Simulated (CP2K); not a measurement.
A self-consistent single point of BaZrS3 (Pnma, 20 atoms in the cell) with CP2K.

Method: PBE-D3(BJ)+ATM, GPW, DZVP-MOLOPT-SR-GTH basis, GTH-PBE potentials (GTH_POTENTIALS) in CP2K.

```xyz
20
Lattice="7.0631 0.0000 0.0000 0.0000 9.9414 0.0000 0.0000 0.0000 6.9929" Properties=species:S:1:pos:R:3 pbc="T T T"
Ba     0.3039     2.4854     0.0612
Ba     6.7592     7.4561     6.9317
Ba     3.2276     7.4561     3.5577
Ba     3.8355     2.4854     3.4353
Zr     0.0000     0.0000     3.4965
Zr     3.5316     0.0000     0.0000
Zr     3.5316     4.9707     0.0000
Zr     0.0000     4.9707     3.4965
S      7.0219     2.4854     3.9223
S      0.0412     7.4561     3.0706
S      3.5728     7.4561     0.4259
S      3.4903     2.4854     6.5671
S      1.5063     9.6251     5.5008
S      5.5569     0.3163     1.4922
S      2.0253     0.3163     2.0043
S      5.0379     9.6251     4.9886
S      5.0379     5.2870     4.9886
S      2.0253     4.6544     2.0043
S      5.5569     4.6544     1.4922
S      1.5063     5.2870     5.5008
```

Reference input (self-consistent single point, DFT PBE, GPW, DZVP-MOLOPT-SR-GTH basis, GTH-PBE potentials (GTH_POTENTIALS)): CUTOFF = 500 Ry; REL_CUTOFF = 60 Ry; KPOINTS/SCHEME = MONKHORST-PACK 3 3 3; XC_FUNCTIONAL = PBE; Ba/BASIS_SET = DZVP-MOLOPT-SR-GTH-q10; Ba/POTENTIAL = GTH-PBE-q10; Zr/BASIS_SET = DZVP-MOLOPT-SR-GTH-q12; Zr/POTENTIAL = GTH-PBE-q12; S/BASIS_SET = DZVP-MOLOPT-SR-GTH-q6; S/POTENTIAL = GTH-PBE-q6; METHOD = GPW; EPS_DEFAULT = 1e-11. This run's input differs from it in these lines:

```diff
@@ -40,2 +40,12 @@
       &END XC_FUNCTIONAL
+      &VDW_POTENTIAL
+        DISPERSION_FUNCTIONAL PAIR_POTENTIAL
+        &PAIR_POTENTIAL
+          TYPE DFTD3(BJ)
+          PARAMETER_FILE_NAME dftd3.dat
+          REFERENCE_FUNCTIONAL PBE
+          R_CUTOFF 15
+          CALCULATE_C9_TERM T
+        &END PAIR_POTENTIAL
+      &END VDW_POTENTIAL
     &END XC
```

The program printed (abridged):

```
 SCF WAVEFUNCTION OPTIMIZATION

  Step     Update method      Time    Convergence         Total energy    Change
     1 NoMix/Diag. 0.40E+00      -     1.85648941      -416.0704345422 -4.16E+02
     2 Broy./Diag. 0.40E+00      -     0.13170671      -414.0409607721  2.03E+00
     3 Broy./Diag. 0.40E+00      -     0.00893878      -414.2935386112 -2.53E-01
     4 Broy./Diag. 0.40E+00      -     0.01252501      -414.4316601459 -1.38E-01
     5 Broy./Diag. 0.40E+00      -     0.00106191      -414.5520272499 -1.20E-01
     6 Broy./Diag. 0.40E+00      -     0.00040772      -414.4963737345  5.57E-02
     7 Broy./Diag. 0.40E+00      -     0.00014320      -414.4953612679  1.01E-03
     8 Broy./Diag. 0.40E+00      -     0.00010494      -414.4982389395 -2.88E-03
     9 Broy./Diag. 0.40E+00      -     0.00003057      -414.4996649357 -1.43E-03
    10 Broy./Diag. 0.40E+00      -     0.00001190      -414.4993831410  2.82E-04
    11 Broy./Diag. 0.40E+00      -     0.00000550      -414.4993749372  8.20E-06
    12 Broy./Diag. 0.40E+00      -     0.00000040      -414.4993116767  6.33E-05
  *** SCF run converged in    12 steps ***

  Overlap energy of the core charge distribution:               0.00000000001265
  Self energy of the core charge distribution:               -844.82991832926211
  Core Hamiltonian energy:                                    182.86134768505201
  Hartree energy:                                             314.02229579165191
  Exchange-correlation energy:                                -66.31103266120199
  Dispersion energy:                                           -0.24200416291772

  Total energy:                                              -414.49931167666529

 ENERGY| Total FORCE_EVAL ( QS ) energy [hartree]           -414.499316138749805

 FORCES| Atomic forces [hartree/bohr]
 FORCES|   Atom     x               y               z               |f|
   [... lines left out ...]

 STRESS| Analytical stress tensor [bar]
 STRESS|                        x                   y                   z
 STRESS|      x        5.49727905566E+03   1.53875443474E-01   2.94618633629E-01
 STRESS|      y        1.53875443474E-01   5.36642254619E+03  -8.04966716129E-02
 STRESS|      z        2.94618633629E-01  -8.04966716129E-02   5.65177161159E+03
 STRESS| 1/3 Trace                                             5.50515773781E+03
```

The run converged in 12 iterations. Against the reference run the pressure goes from 2.61 to 0.55 GPa, the largest force hardly changes (0.054 to 0.058 eV/Å) and the gap on the mesh stays at 0.970 eV.

The starting cell comes from a database of computed structures (which also holds hypothetical and non-ambient phases and stackings), without a prior relaxation at this level. Its lattice was rescaled by a random factor within 2.5 % of one. Values carry the incompleteness of an atom-centred basis.

Cost on one core of a shared machine: roughly 2 min.
